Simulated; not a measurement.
Base system: CrCl3 (space group R-3, No. 148; a = 5.960 Å, c = 17.238 Å (hexagonal axes); ferromagnetic; a cell from a computed database, its experimental status unchecked; layered, stacked along the Cartesian z axis).

The values are results of r2SCAN+rVV10 (plane waves to 500 eV, PAW, scalar-relativistic without spin-orbit coupling), not measurements.

One change was made to it. Results:

```
quantity                      base          after
-------------------  -------------  -------------
c/a ratio                    2.892          2.875
magnetic state       ferromagnetic  ferromagnetic
lattice parameter a        5.960 Å        5.945 Å
smallest direct gap        2.50 eV        2.50 eV
```

**Question.** What was done to the base?
(A) pressure 3 GPa
(B) pressure 0.3 GPa
(C) pressure −1 GPa
(D) pressure 0.7 GPa

**Answer.** B, pressure 0.3 GPa. For comparison, the lattice parameter a in the other runs: pressure 0.7 GPa gives 5.928 Å; pressure −1 GPa gives 6.016 Å; pressure 3 GPa gives 5.841 Å.

Load acts through the strain it causes; cell and atoms are relaxed under it. No phonon test of stability was made. No Hubbard U is applied and the magnetic state is the run's own (CrCl3 ferromagnetic); magnetic orders that need a larger cell, such as ferromagnetic layers stacked antiferromagnetically, were not tried and can change the gap.

The program is a first-principles code.
